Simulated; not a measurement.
For CdS (Fm-3m, No. 225, rocksalt, the high-pressure phase of CdS, here at zero pressure; 4 atoms in the computed cell, a is that of the 8-atom cubic cell; start mp-1181862), PBE-D3(BJ) (PAW) gives:

```
Quantity                               Value
------------------------------  ------------
equilibrium lattice constant a       5.421 Å
cohesive energy                 2.81 eV/atom
```

Question: What does r²SCAN+rVV10 (plane waves, PAW) give for the same quantities?

Answer: 
- lattice constant a: 5.428 Å (increases by 0.1 %)
- cohesive energy: 2.95 eV/atom (grows by 0.14 eV/atom)

Changes are worked out from the printed values.

Unless a cell is named, each level is at its own relaxed cell (PBE-D3(BJ) 19.92, r²SCAN+rVV10 19.99 Å³/atom).

Caveats: the relaxation could not lower the start's symmetry, so the cell can be a saddle point above a distorted one (PBE-D3(BJ), r²SCAN+rVV10). The program's density-functional and Hartree–Fock values are scalar-relativistic unless marked +SOC, with PAW data made under PBE.

A start named mp-… is a Materials Project structure, which need not be a measured phase.
